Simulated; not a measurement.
Take RbCl in the rock salt structure (space group Fm-3m, No. 225; a = 6.614 Å) as the base.

The values are results of r2SCAN, no SOC, not measurements.

Base values:

| Quantity | Result |
|---|---|
| Electron mass | 0.43 mₑ (at Γ) |
| Width of the top valence band | 0.32 eV |

Now apply this change: a negative pressure, −1 GPa.

How does this affect the electron mass?

The electron mass changes from 0.43 mₑ (at Γ) to 0.45 mₑ (at Γ).

Estimate the effect on the width of the top valence band.

The width of the top valence band decreases by 0.054 eV to 0.26 eV.

Predict the new mean gap deformation potential ΔEg/Δln V.

The mean gap deformation potential ΔEg/Δln V amounts to -3.1 eV.

Load acts through the strain it causes; cell and atoms are relaxed under it. Effective masses come from finite differences of ±0.01 Å⁻¹. No phonon test of stability was made.
